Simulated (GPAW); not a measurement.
Several settings converged on Sb (R-3m, 2 atoms in the cell)

```
CELL_PARAMETERS angstrom
      3.97713    -2.16578     0.00000
      3.97713     2.16578     0.00000
      2.79774     0.00000     3.56101
ATOMIC_POSITIONS crystal
  Sb 0.23791 0.23791 0.23791
  Sb 0.76650 0.76650 0.76650
```

Base method: PBEsol, LCAO dzp, GPAW PAW datasets PBEsol (made by gpaw-setup) (GPAW).

Base settings: mode = lcao; h = 0.18 Å; basis = dzp; xc = PBEsol; kpts = 3 3 3; mesh shift (steps) = 0 0 0; occupations.name = fermi-dirac; occupations.width = 0.1 eV; convergence.density = 1e-05 e/electron; symmetry.symmorphic = false.

Core times come from one kind of shared machine, to one figure; runs under 30 s give none.

**The real-space grid spacing h**

The second cell is the first with its lattice scaled by 0.98.

The mesh stays at the base's, so the ladder's end is converged at best in this setting alone.

Only quantities that move along the ladder and can be compared are tabulated; the gap is left out on so coarse a mesh.

| h | free energy less the last step's (meV/atom) | energy of the compressed cell less the first (meV/atom) | largest difference of a force vector from the last step's (eV/Å) | core time / last (rough) |
|---|---|---|---|---|
| 0.255 Å | 546.06 | -31.95 | 0.032 | – |
| 0.201 Å | 139.01 | 3.19 | 0.018 | – |
| 0.164 Å | 42.19 | 11.85 | 0.011 | – |
| 0.147 Å | 13.75 | 14.68 | 0.009 | 0.5 |
| 0.127 Å | 3.89 | 15.69 | 0.010 | 0.6 |
| 0.116 Å | 0.00 | 16.14 | 0.000 | 1 |

Coarsest h that holds the free energy within 5 meV/atom: not settled: the last two steps still differ by 3.9 meV/atom, over half the tolerance, so the ladder does not show it.

Coarsest h that holds the forces within 0.02 eV/Å: not settled: the last two steps still differ by 0.010 eV/Å, over half the tolerance, so the ladder does not show it.

Coarsest h that holds the energy of the compressed cell less the first within 2 meV/atom of the last step, with all finer ones: 0.147 Å; the step before is off by 4.3 meV/atom.

**The setting basis**

Moved along: basis.

The second cell is the first with its lattice scaled by 0.98.

The mesh stays at the base's, so the ladder's end is converged at best in this setting alone.

The sets are ordered by size and need not be nested.

Only quantities that move along the ladder and can be compared are tabulated; the gap is left out on so coarse a mesh.

| basis (functions) | free energy less the last step's (meV/atom) | energy of the compressed cell less the first (meV/atom) | largest difference of a force vector from the last step's (eV/Å) |
|---|---|---|---|
| sz(dzp) (18) | 901.52 | 58.22 | 0.430 |
| szp(dzp) (28) | 201.95 | 15.67 | 0.121 |
| dz(dzp) (36) | 426.63 | -1.17 | 0.098 |
| dzp (46) | 0.00 | 11.85 | 0.000 |

Coarsest basis (functions) that holds the energy of the compressed cell less the first within 2 meV/atom: not settled: the last two steps still differ by 13 meV/atom, over half the tolerance, so the ladder does not show it.

Coarsest basis (functions) that holds the forces within 0.02 eV/Å: not settled: the last two steps still differ by 0.098 eV/Å, over half the tolerance, so the ladder does not show it.

Coarsest basis (functions) that holds the free energy within 5 meV/atom: not settled: the last two steps still differ by 430 meV/atom, over half the tolerance, so the ladder does not show it.

On the base run: the starting cell has typed, rounded lattice constants, without a prior relaxation at this level. Its lattice was rescaled by up to half a per cent. One atom was moved a little off its site on purpose. Values carry the incompleteness of an atom-centred basis.

Left out of this page: 10 runs of the series outside the window shown, repeating another row's setting, or not comparable.
